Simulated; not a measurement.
Start of a relaxation of fluorite (0 0 1) on cubic SrTiO3 (0 0 1) (film strained to the substrate, started from cuts of the bulks and a machine-learned relaxation; slabs Sr4O10Ti3 and Ca4F8, which can lie off the formulas), prepared with a machine-learned potential:

```xyz
29
Lattice="3.9368 0.0000 0.0498 0.0000 3.9368 -0.0080 2.2958 -0.3805 26.7014" Properties=species:S:1:pos:R:3 pbc="T T T"
Sr     4.2656    -0.0104     1.4278
O      2.3027     1.9592     0.6951
Sr     4.1029    -0.0104     5.4703
Ti     2.2248     1.9595     3.2346
O      4.2142     1.9607     3.0144
O      2.2592    -0.0084     2.9977
O      2.1872     1.9609     5.0237
Sr     4.0584     0.0021     9.6577
Ti     2.1086     1.9619     7.4026
O      4.0882     1.9597     7.1306
O      2.1119    -0.0076     7.1109
O      2.0922     1.9639     9.1816
Sr     4.2327     0.1978    13.9389
Ti     2.0959     1.9974    11.5875
O      4.0355     1.9595    11.3045
O      2.0543     0.0010    11.2857
O      2.0385     1.9733    13.3605
Ca     5.4276     1.5365    19.8734
Ca     3.4982     3.4941    17.1290
Ca     5.0438     1.5864    25.3172
Ca     3.3486     3.5462    22.5878
F      3.4794     1.5269    18.6506
F      5.4546     3.4965    18.6938
F      1.5805     3.6244    15.8734
F      3.6462     1.5659    15.8664
F      3.1345     1.5866    24.1487
F      5.1275     3.5538    24.2428
F      5.3621     3.5434    21.4674
F      3.4240     1.5744    21.4172
```

The numbers are results of PBE (plane waves to 420 eV, PAW), not measurements. Scalar-relativistic, without spin–orbit coupling; the runs are not spin-polarised. Its k-point mesh 6×6×1, Fermi–Dirac width 0.05 eV.

Held fixed: cell quantities a, b, gamma; free forces relaxed under 0.04 eV/Å.

Task: What does it relax into, and how much energy is released?

Result: The energy falls by 0.913 eV, and the end has space group P1.

```xyz
29
Lattice="3.9371 -0.0006 0.0065 0.0007 3.9353 -0.1080 2.0043 -1.0591 26.5190" Properties=species:S:1:pos:R:3 pbc="T T T"
Sr     4.4902    -0.0366     1.3883
O      2.5197     1.9017     0.5319
Sr     4.4873     0.0890     5.5058
Ti     2.5193     1.9863     3.2083
O      4.4877     1.9734     2.9154
O      2.5187     0.0066     2.9660
O      2.5173     2.0362     4.9731
Sr     4.4898     0.2239     9.7023
Ti     2.5199     2.1185     7.4051
O      4.4847     2.0990     7.0897
O      2.5146     0.1329     7.1401
O      2.5171     2.1675     9.1684
Sr     4.4994     0.3773    13.9358
Ti     2.5239     2.2569    11.6061
O      4.4861     2.2319    11.2938
O      2.5163     0.2667    11.3439
O      2.5190     2.3006    13.3642
Ca     4.5089     0.5686    19.5176
Ca     2.5303     2.4285    16.6973
Ca     4.5202     0.7672    24.9421
Ca     2.5490     2.6415    22.2132
F      2.5400     0.5305    18.3340
F      4.5081     2.5004    18.2822
F      0.5601     2.3911    15.5360
F      2.5280     0.4229    15.5937
F      2.5523     0.7346    23.8463
F      4.5208     2.7029    23.7949
F      4.5175     2.6037    21.0360
F      2.5481     0.6382    21.0872
```
